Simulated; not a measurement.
## CdS: alloy series

Start from CdS in the wurtzite structure (space group P6_3mc, No. 186; a = 4.164 Å, c = 6.767 Å).

The other end (x = 1) is ZnS in the wurtzite structure (space group P6_3mc, No. 186): 19.59 Å³/atom, gap 2.78 eV.

Zn replaces a fraction x of Cd; each row is one arrangement (x, atoms in the cell, starting space group or random), fully relaxed.

All numbers come from r2SCAN (PAW; 500 eV plane waves; without spin-orbit coupling).

Notes on the quantities. bowing parameter b of this ordering: Eg = [1−x] Eg[0] + x Eg[1] − b x [1−x]; deviation of the volume from the linear: Vegard-type) interpolation.

```csv
change,bowing parameter b of this ordering,mixing energy,deviation of the volume from the linear
"x(Zn) = 0.333, 12 atoms, P31m",0.9 eV,+16 meV/atom,-0.6 %
"x(Zn) = 0.5, 12 atoms, Cm (arrangement B)",0.9 eV,+22 meV/atom,-0.6 %
"x(Zn) = 0.5, 12 atoms, Cm (arrangement A)",0.9 eV,+26 meV/atom,-0.6 %
"x(Zn) = 0.667, 12 atoms, Cm (arrangement A)",1.2 eV,+26 meV/atom,-0.5 %
"x(Zn) = 0.667, 12 atoms, Cm (arrangement B)",1.2 eV,+26 meV/atom,-0.5 %
"x(Zn) = 0.667, 12 atoms, P6_3mc",1.6 eV,…,-0.5 %
"x(Zn) = 0.75, 8 atoms, P3m1",2.0 eV,…,-0.5 %
```

What belongs in the blanks?


- x(Zn) = 0.667, 12 atoms, P6_3mc, mixing energy: +30 meV/atom
- x(Zn) = 0.75, 8 atoms, P3m1, mixing energy: +25 meV/atom

Each cell is one ordered arrangement of few atoms, which overstates ordering effects compared with a random alloy. No phonon test of stability was made.
